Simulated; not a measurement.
**Ni₃Si in the Cu3Au type structure (space group Pm-3m, No. 221; non-magnetic)**

```cif
data_Ni3Si
_chemical_formula_sum 'Si1 Ni3'
_space_group_name_H-M_alt 'P 1'
_space_group_IT_number 1
_cell_length_a 3.46107
_cell_length_b 3.46107
_cell_length_c 3.46107
_cell_angle_alpha 90.000
_cell_angle_beta 90.000
_cell_angle_gamma 90.000
loop_
_space_group_symop_operation_xyz
  'x, y, z'
loop_
_atom_site_label
_atom_site_type_symbol
_atom_site_fract_x
_atom_site_fract_y
_atom_site_fract_z
_atom_site_occupancy
Si1 Si 0.00000 0.00000 0.00000 1
Ni1 Ni 0.00000 0.50000 0.50000 1
Ni2 Ni 0.50000 0.00000 0.50000 1
Ni3 Ni 0.50000 0.50000 0.00000 1
```

All numbers come from DFT with PBEsol, PAW potentials and a 420 eV plane-wave cutoff, scalar-relativistic without spin-orbit coupling. Settings: 13×13×13 k-points, 0.05 eV Fermi–Dirac smearing.

```json
{
 "volume_per_atom": "10.37 Å³",
 "density": "8.18 g/cm³",
 "band_gap": "zero",
 "total_energy": "-4509.633 eV/atom (σ→0; compares only within this code and set-up)"
}
```

Whether these cells are dynamically stable was not tested. Starting moments died away, wholly or in part, for the base; another magnetic solution may exist. All final runs are without spin polarisation. The zero or small gap of Ni3Si can change with the level of theory.
